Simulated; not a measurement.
Consider the following.

```yaml
crystal:
  lattice:
    - [2.98985, 1.72619, 3.33400]
    - [-2.98985, 1.72619, 3.33400]
    - [0.00000, -3.45239, 3.33400]
  atoms:
    - { symbol: Pb, position: [0.00000, 0.00000, 0.00000] }
    - { symbol: I, position: [0.68928, 0.68928, 0.68928] }
    - { symbol: I, position: [0.31072, 0.31072, 0.31072] }
```

The numbers are results of PBEsol+D3BJ with spin-orbit coupling, rigid bands (plane waves, PAW), not measurements. Condition of this run: uniaxial stress zz = 2 GPa (compression positive) (the target of the relaxation). How the cell was made: cell and atoms relaxed with PBEsol+d3bj, then loaded as said.

Question: Predict the hole conductivity mass (n e² τ/σ) at 300 K, by direction if it differs.

Answer: 0.74 (x), 0.74 (y), 1.28 (z) mₑ.

Question: Predict the electron conductivity mass (n e² τ/σ) at 300 K, by direction if it differs.

Answer: 0.31 (x), 0.31 (y), 0.60 (z) mₑ.

Question: And the band gap?

Answer: 1.04 eV at this level; semilocal functionals usually fall short of the measured gap.

Rigid bands, one relaxation time for all states, no polarons. Geometry: cell and atoms relaxed with PBEsol+D3(BJ).

The cell is a hypothetical dense form of PbI2 under load (space group R-3m): Pb and I form a three-dimensional network, not the separate I–Pb–I layers of ordinary PbI2, so the masses and the gap aren't those of the layered crystal.
